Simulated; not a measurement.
Input and output of a self-consistent single point for Li2MnCrO4 (I-4m2, 8 atoms in the cell) (unnamed code)

Level of theory: PBEsol, PAW files made with PBE (plane waves; the unnamed code).

This input was run:

Unnamed-code input:
```yaml
# Li2MnCrO4
crystal:
  lattice:
    - [-2.025798, 2.025798, 4.353341]
    - [2.025798, -2.025798, 4.353341]
    - [2.025798, 2.025798, -4.353341]
  atoms:
    - { symbol: Li, position_ang: [2.025798, 0.000000, 2.176671] }
    - { symbol: Li, position_ang: [0.000000, 0.000000, 4.353341] }
    - { symbol: Mn, position_ang: [0.000000, 0.000000, 0.000000], spin: 4.0 }
    - { symbol: Cr, position_ang: [0.000000, 2.025798, 2.176671], spin: 3.0 }
    - { symbol: O, position_ang: [0.000000, 2.025798, 4.175115] }
    - { symbol: O, position_ang: [0.000000, 2.025798, 0.178226] }
    - { symbol: O, position_ang: [-0.000000, 0.000000, 6.707715] }
    - { symbol: O, position_ang: [0.000000, -0.000000, 1.998967] }
kpoints:
  mp_grid: { grid: [8, 8, 8] }
hamiltonian:
  xc: pbesol
  pseudopotentials: { paw: { folder: ./paw }, kind: paw }
magnetization:
  spin_polarized: true
scf:
  occupations: { method: fermi_dirac, width: 0.136 }
output:
  forces: true
  eigenvalues: true
  stress: true
```

Log, with long lists cut:

```
WARN basis.ecutwfc = 420 eV, the default
WARN dft: RAYON_NUM_THREADS=1 ignored (pool sized by the plan → 1); use --threads N
Pseudopotentials: kind: paw
Pseudopotential: Li, paw, valence charge 3
Pseudopotential: Mn, paw, valence charge 15
Pseudopotential: Cr, paw, valence charge 14
Pseudopotential: O, paw, valence charge 6
Crystal: 8 atoms, lattice volume = 71.462 Å³
Basis set: ecut = 420 eV, 1379 PW (Γ), exchange–correlation on 72×72×72 points (8 copies of the dense FFT grid, shifted against one another)
Bands: 41, of which v1, the nominal top of the filled ones, is band 30 counted from 1 (29 counted from 0)
Symmetry: 8 space group operations
Space group: I-4m2 (ITA 119), of the structure as read, at distance tolerance 4.1e-5 Å
Magnetic group: BNS 119.315 (UNI 975), of the structure as read, at distance tolerance 4.1e-5 Å
k-points: 59 of 512 (time reversal used)
PAW frozen core: Mn, regenerated for the run's functional, and the local potential with it
PAW frozen core: Cr, regenerated for the run's functional, and the local potential with it
PAW frozen core: O, regenerated for the run's functional, and the local potential with it
Initial density: superposition of atomic densities (chi_scale 0.1, normalization cell, long waves kept (reshape's long-wave potential 0.01 eV rms))
Starting moments: Σ|m| = 7 μB on 2 of 8 sites
Initial wavefunctions: pseudopotential atomic-orbital guess
Eigensolver: davidson
Functional: x = pbesol(κ = 0.804, μ = 0.12345679012345678), c = pbesol(β = 0.046)
SCF iter   1: F=—  HF=-9872.472506 eV  |F-HF|=—  |Δ(HF+E_count)|=         —  Δρ=7.87e-2 (↑7.87e-2 ↓5.54e-2)  dr2=1.03e1  dr2_m=3.34e-1  M=6.549 μB ∫|m|=6.635 μB  β_m=0.30  ethr=3.10e-3  ⟨swp⟩=5.6  Hψ=16624  notcnv=0  defer=32
Mixer restart at iter 1: flushing history
all-band conjugate gradients solve this SCF's bands
preconditioner: auto → Kerker (q_TF=auto, 2.643 Å⁻¹)
spin=Collinear: Kerker preconditioning applied to the charge; magnetization (m = ρ↑ − ρ↓) channel mixes plain (no charge-response kernel on spin).
SCF iter   2: F=—  HF=-9872.690279 eV  |F-HF|=—  |Δ(HF+E_count)|=   2.18e-1  Δρ=3.92e-2 (↑3.92e-2 ↓2.75e-2)  dr2=2.22e0  dr2_m=2.28e-1  M=6.757 μB ∫|m|=6.840 μB  β_m=0.40  ethr=3.10e-3  ⟨swp⟩=2.2  Hψ=10452  notcnv=0  defer=134
   [... lines left out ...]
SCF iter  20: F=—  HF=-9872.735114 eV  |F-HF|=—  |Δ(HF+E_count)|=   5.08e-8  Δρ=1.87e-5 (↑1.75e-5 ↓1.87e-5)  dr2=9.04e-7  dr2_m=4.08e-8  M=0.879 μB ∫|m|=6.765 μB  β_m=0.84  ethr=3.38e-9  ⟨swp⟩=2.3  Hψ=6829  notcnv=0  defer=120
SCF iter  21: F=—  HF=-9872.735114 eV  |F-HF|=—  |Δ(HF+E_count)|=   1.07e-7  Δρ=9.19e-6 (↑8.80e-6 ↓9.19e-6)  dr2=2.07e-7  dr2_m=1.13e-8  M=0.879 μB ∫|m|=6.765 μB  β_m=0.92  ethr=1.53e-9  ⟨swp⟩=2.2  Hψ=5714  notcnv=0  defer=120
SCF iter  22: F=—  HF=-9872.735114 eV  |F-HF|=—  |Δ(HF+E_count)|=   1.65e-8  Δρ=1.84e-6 (↑1.13e-6 ↓1.84e-6)  dr2=1.03e-8  dr2_m=4.08e-10  M=0.879 μB ∫|m|=6.765 μB  β_m=0.96  ethr=3.50e-10  ⟨swp⟩=2.3  Hψ=7757  notcnv=0  defer=120
SCF iter  23: F=-9872.735114 eV  HF=-9872.735114 eV  |F-HF|=7.84e-9  |Δ(HF+E_count)|=   1.86e-9  Δρ=1.84e-6 (↑1.65e-6 ↓1.84e-6)  dr2=8.77e-9  dr2_m=3.34e-10  M=0.879 μB ∫|m|=6.765 μB  ethr=1.75e-11  ⟨swp⟩=7.7  Hψ=17210  notcnv=0
SCF 1 converged in 23 iterations: F = -9872.735114 eV  dr2 = 8.77e-9
WARN: the starting moments were not kept: 1 of 2 ended reversed and 1 kept their direction, counting a site from 0.1 μB …
this state was not tested for a lower state beside it, because too few of the mixer's solves of this state at the end of the SCF gave a reading for the test …
SCF converged after 23 iterations
Magnetization: 0.8788 μB (29.9394 up, 29.0606 down)
Absolute magnetization: 6.7872 μB (∫|ρ↑−ρ↓|, with the PAW one-centre terms)
Spin contamination: 2.9517 ħ² per cell (⟨S²⟩ above its minimum at these occupations)
Per-site moments (μB) at R_I (Å): [(0.0009265948348428679, 0.8388505790114303), (0.00018258335652273058, 0.8388694406187153), (3.17619046389153, 0.8245738874999999), (-2.34178215375721, 0.82435835625), (0.03997810573889084, 0.82435835625), [...]
Free energy (F): -9872.735114 eV
Harris-Foulkes:  -9872.735114 eV  (|F-HF|=7.84e-9)
Internal energy: -9872.649634 eV  (E = F + TS)
E sigma→0 (E₀):  -9872.692374 eV
Entropy (-TS):   -0.085480 eV (-10.685 meV/atom)
Fermi energy:    10.689828 eV
--- Per-component energies (eV) ---
  E_band       = -691.345746
  E_kinetic    = 1318.518488
  E_local      = -5529.840133  (includes V_loc(G=0)·N_el)
  E_nonlocal   = 678.317717
  E_hartree    = 2166.375660
  E_xc         = -522.767896
  E_vxc        = -670.571200  (∫ρ·V_xc dr)
  E_paw        = -3160.694449  (= ΣΔE_a)
  E_vpaw       = -820.528489  (= ΣTr[D̂ρ^β])
   [... lines left out ...]
--- Stress (GPa, compression-positive) ---
       -6.454740       0.000000       0.000000
        0.000000      -6.454740       0.000000
        0.000000       0.000000      -9.920605
  P = ⅓ Tr σ = -7.6100 GPa (-76.100 kbar)
  The stress holds the Pulay correction. Without it, at fixed plane waves, as pw.x and ABINIT print it: P = -8.1494 GPa
--- Band table (eV; the first three rows and the last of 118) ---
  k-point 0 ↑: bands = ["-71.2504", "-59.7315", "-40.1563", "-40.0765", "-40.0765", "-33.8832", "-33.8385", "-31.2964", "-31.2356", "-31.2356", "-9.3320", "-8.1167", "-7.9842", "-7.8338", "4.0650", "4.3477", "4.3477", "4.8943", "4.9114", "4.9114", [...]
  k-point 1 ↑: bands = ["-71.2504", "-59.7314", "-40.1562", "-40.0768", "-40.0768", "-33.8827", "-33.8387", "-31.2963", "-31.2369", "-31.2367", "-9.2269", "-8.0851", "-7.9981", "-7.8626", "4.0291", "4.0762", "4.3828", "4.4867", "5.0682", "5.0860", [...]
  k-point 2 ↑: bands = ["-71.2505", "-59.7314", "-40.1561", "-40.0775", "-40.0775", "-33.8813", "-33.8392", "-31.2960", "-31.2399", "-31.2396", "-8.9409", "-8.0289", "-8.0286", "-7.9314", "3.4898", "3.9792", "4.2168", "4.3257", "4.8879", "5.2004", [...]
  k-point 58 ↓: bands = ["-67.3132", "-62.6070", "-36.3722", "-36.1929", "-36.1929", "-34.0728", "-34.0709", "-34.0709", "-33.8789", "-33.8362", "-8.7043", "-8.6087", "-7.9971", "-7.8945", "4.0475", "4.0475", "4.8010", "4.8253", "6.1336", "6.1336", [...]
```

The run converged in 23 iterations.

The starting cell comes from a database of computed structures (which also holds hypothetical and non-ambient phases and stackings), without a prior relaxation at this level. Its lattice was rescaled by a random factor within 2.5 % of one. The magnetic order is the one reached from the typed start; others were not searched systematically. The program warned that a starting moment was not kept. With a pressure of about -8 GPa the cell is away from its equilibrium volume at this level. The unnamed code's pressure includes its estimate of the finite-basis (Pulay) stress. Without the estimate this run gives -8.15 GPa.

Cost on one core of a shared machine: roughly 2 min.
